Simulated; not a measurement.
Consider AlN in the wurtzite structure (space group P6_3mc, No. 186; a = 3.114 Å, c = 4.984 Å). Axes: x lies along a and z along c of the hexagonal cell.

All numbers come from PBEsol (PAW; 420 eV plane waves; no SOC).

Strains are applied to the cell and any free atomic positions relax; under biaxial strain the out-of-plane vector relaxes too.

One change was made to it. Results:

```tsv
quantity	base	after
band gap	4.09 eV	4.46 eV
shortest interatomic distance	1.892 Å	1.864 Å
```

Question: What was done to the base?
(A) biaxial strain −2.49 %, plane normal [001], relaxed out of plane
(B) isotropic strain −2.01 %
(C) strain tensor (xx, yy, zz, yz, xz, xy) = (+2.47, −0.08, −0.04, +0.50, +0.34, +0.81) %

Answer: A, biaxial strain −2.49 %, plane normal [001], relaxed out of plane. For comparison, the band gap in the other runs: isotropic strain −2.01 % gives 4.63 eV; strain tensor (xx, yy, zz, yz, xz, xy) = (+2.47, −0.08, −0.04, +0.50, +0.34, +0.81) % gives 3.82 eV.

No phonon test of stability was made.
